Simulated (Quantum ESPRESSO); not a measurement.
Quantum ESPRESSO 7.5, DFT, PBE, plane waves, PseudoDojo 0.5 standard norm-conserving PBE (local tails restored to the Coulomb form): MoS2 sheet, 1x1, atoms displaced, 3 atoms. Basis and mesh were picked for this test and aren't claimed converged.

```
Property                                                 Result
----------------------------  ---------------------------------
cell                          3.16, 3.16, 33.13 Å; 90, 90, 120°
distance to the nearest atom                     2.36 to 2.43 Å
task                                                        scf
k mesh                                                    5×5×1
ecutwfc                                                   80 Ry
ecutrho                                                  320 Ry
occupations                                               fixed
conv_thr                                               3e-09 Ry
tprnfor                                                    true
tstress                                                   false
k-point pools (-nk)                                           8
mixing_mode                                     plain (default)
mixing_beta                                       0.7 (default)
mixing_ndim                                         8 (default)
k-points computed                                            13
bands                                                        13
electrons                                                    26
G-vectors of the density                                 186381
FFT grid                                              36×36×360
```

One run each.

All on 8 ranks. Base settings, kept where nothing else is said: diago_david_ndim = 2 (default), diagonalization = david (default), diago_rmm_ndim = 4 (default), diago_rmm_conv = false (default), diago_full_acc = false (default), diago_cg_maxiter = 20 (default) (diago_thr_init not set). The settings tried:
- diago_full_acc = true
- diagonalization = rmm-davidson, diago_rmm_conv = true
- diagonalization = rmm-paro
- diago_david_ndim = 4
- diago_thr_init = 1e-05
- diagonalization = cg
- diagonalization = paro
- diago_david_ndim = 3
- diagonalization = rmm-davidson, diago_rmm_ndim = 6
- the base settings
- diagonalization = rmm-davidson, diago_rmm_ndim = 2
- diagonalization = cg, diago_cg_maxiter = 5
- diagonalization = rmm-davidson

Q: Predict which of these converge in the fewest SCF iterations.

A: Fewest SCF iterations, with those close behind: diagonalization = paro (10); diago_david_ndim = 3 (13). Most among those that reach the base run's result: diagonalization = rmm-davidson, diago_rmm_ndim = 6 (46); diagonalization = rmm-davidson, diago_rmm_conv = true (43). No convergence: diagonalization = rmm-davidson, diago_rmm_ndim = 2 (not converged after the 100 iterations allowed).

```tsv
setting	SCF iterations	end
diagonalization = paro	10	converged
diago_david_ndim = 3	13	converged
diago_david_ndim = 4	14	converged
diagonalization = cg, diago_cg_maxiter = 5	16	converged
the base settings	18	converged
diago_full_acc = true	18	converged
diagonalization = cg	19	converged
diago_thr_init = 1e-05	19	converged
diagonalization = rmm-davidson	35	converged
diagonalization = rmm-paro	40	converged
diagonalization = rmm-davidson, diago_rmm_conv = true	43	converged
diagonalization = rmm-davidson, diago_rmm_ndim = 6	46	converged
diagonalization = rmm-davidson, diago_rmm_ndim = 2	100	not converged
```

An iteration's cost differs between solvers, so these counts don't give the time.
